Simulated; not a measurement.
The reference is a hypothetical YNbN3 crystal, made by putting these elements on the sites of a known structure type (space group R3c, No. 161; a = 5.6310 Å, c = 14.3070 Å (hexagonal axes); weakly magnetic (sensitive to the mesh)).

(Cell as relaxed with PBE.)

Levels (PAW): PBE (420 eV, no spin-orbit coupling); PBEsol (420 eV, no spin-orbit coupling).

Each level relaxes its own structure.

```
base                      PBE    PBEsol
-------------------  --------  --------
volume per atom      13.10 Å³  12.65 Å³
lattice parameter a   5.631 Å   5.586 Å
band gap                 zero      zero
largest site moment   0.26 μB   0.25 μB
```

Perturbation: cell and atoms relaxed at a pressure of 10 GPa.

| quantity | PBE | PBEsol |
|---|---|---|
| c/a ratio | 2.469 | (withheld) |
| volume per atom | 12.35 Å³ | (withheld) |

**Question.** What does PBEsol give?

**Answer.** 
- c/a ratio, PBEsol: 2.446
- volume per atom, PBEsol: 11.99 Å³

PBE's c/a ratio lies 0.0238 above PBEsol's; PBE's volume per atom lies 0.36 Å³ above PBEsol's (3.0 %). Neither level is exact; PBEsol is the comparison here, not a measurement.

The runs ended with a net moment; another magnetic order could lie lower, and small cells can't hold many antiferromagnetic ones. Load acts through the strain it causes; cell and atoms are relaxed under it. Stability against distortions was not tested. Competing high-pressure phases were not computed.
